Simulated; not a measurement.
## Ta2O5, response to strain

Consider Ta2O5 (space group Pmmm, No. 47; a = 3.670 Å, b = 3.859 Å, c = 6.433 Å; a cell from a computed database, its experimental status unchecked). Axes: x, y, z lie along a, b, c of the conventional cell.

Strains are applied to the cell and any free atomic positions relax; under biaxial strain the out-of-plane vector relaxes too.

Computed with Kohn–Sham DFT with the PBEsol functional, run with PAW and 420 eV plane waves, no spin-orbit coupling.

| case | shortest interatomic distance | gap character | band gap |
|---|---|---|---|
| base | 1.835 Å | indirect, S–R line → X | 0.32 eV |
| biaxial strain −0.83 %, plane normal [001], relaxed out of plane | 1.820 Å | indirect, R → X | 0.38 eV |
| biaxial strain +0.79 %, plane normal [001], relaxed out of plane | 1.850 Å | indirect, S–R line → X | 0.28 eV |
| isotropic strain −5.24 % | 1.739 Å | indirect, R → X | 0.58 eV |
| uniaxial strain ε_zz = +1.25 % | 1.835 Å | indirect, R → X | 0.34 eV |

With Ta present, leaving out spin-orbit coupling can change the band edges. Whether these cells are dynamically stable was not tested. The small gaps in all rows are those of this high-symmetry cell with PBEsol, which tends to underestimate gaps. Ta2O5 as made in practice is a wide-gap insulator.
